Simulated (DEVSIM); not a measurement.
Structure: Ni/Ta2O5/p-Si capacitor, at 400 K.

| layer (left to right) | material | thickness (nm) | Na (cm⁻³) |
|---|---|---|---|
| 1 | Ta2O5 | 4.10 | - |
| 2 | Si | 1100 | 2.8e17 |

Metal gate on the left, work function 5.1 eV. Fixed charge at the semiconductor interface -4.3e11 cm⁻² (in units of +e); interface traps 2.4e10 cm⁻² eV⁻¹, uniform in energy, neutral level at 0.7 of the gap above the valence band.

This is a model device: material constants are rounded textbook-type values typed into the input, and sizes, dopings and lifetimes were drawn at random. Values at 300 K; Nc and Nv go as T^1.5, mobilities as T to minus their exponent, the gap by Varshni's rule with the affinity fixed.

| parameter | Ta2O5 | Si |
|---|---|---|
| gap (eV) | 4.4 | 1.124 |
| affinity (eV) | 3.3 | 4.05 |
| permittivity | 24 | 11.7 |
| Nc (cm⁻³) | - | 2.86e19 |
| Nv (cm⁻³) | - | 3.1e19 |
| Varshni α (eV/K) | - | 0.000473 |
| Varshni β (K) | - | 636 |

Simulated with DEVSIM: 1D Poisson equation in equilibrium, Boltzmann statistics, complete ionisation; no quantum confinement or tunnelling. Metal contacts follow the ideal Schottky-Mott rule: no Fermi-level pinning, no interface dipoles.

**Question.** Tabulate band edges, carrier densities and field at 0.7 V on the gate.

**Answer.** Energies count from the Fermi level of the right contact; mesh points crowd at the junctions.

```
x (μm)     Ec (eV)  Ev (eV)  n (cm⁻³)  p (cm⁻³)  field (V/cm)
---------  -------  -------  --------  --------  ------------
0.000        1.100   -3.300     < 1e2     < 1e2        130000
0.0008662    1.111   -3.289     < 1e2     < 1e2        130000
0.002050     1.127   -3.273     < 1e2     < 1e2        130000
0.003196     1.142   -3.258     < 1e2     < 1e2        130000
0.004362     0.410   -0.687    3.0e14    1.1e11        200000
0.005646     0.435   -0.661    1.4e14    2.2e11        200000
0.008088     0.482   -0.614    3.7e13    8.7e11        190000
0.01535      0.606   -0.490    1.0e12    3.2e13        160000
0.02654      0.753   -0.343    1.4e10    2.3e15        110000
0.04937      0.894   -0.202     2.4e8    1.4e17         25000
0.09123      0.919   -0.177     1.2e8    2.8e17           290
0.2157       0.919   -0.177     1.2e8    2.8e17           ≈ 0
0.4076       0.919   -0.177     1.2e8    2.8e17           ≈ 0
0.6988       0.919   -0.177     1.2e8    2.8e17           ≈ 0
0.9366       0.919   -0.177     1.2e8    2.8e17           ≈ 0
1.017        0.919   -0.177     1.2e8    2.8e17           ≈ 0
1.060        0.919   -0.177     1.2e8    2.8e17           ≈ 0
1.082        0.919   -0.177     1.2e8    2.8e17           ≈ 0
1.095        0.919   -0.177     1.2e8    2.8e17           ≈ 0
1.100        0.919   -0.177     1.2e8    2.8e17           ≈ 0
1.103        0.919   -0.177     1.2e8    2.8e17           ≈ 0
1.104        0.919   -0.177     1.2e8    2.8e17           ≈ 0
```
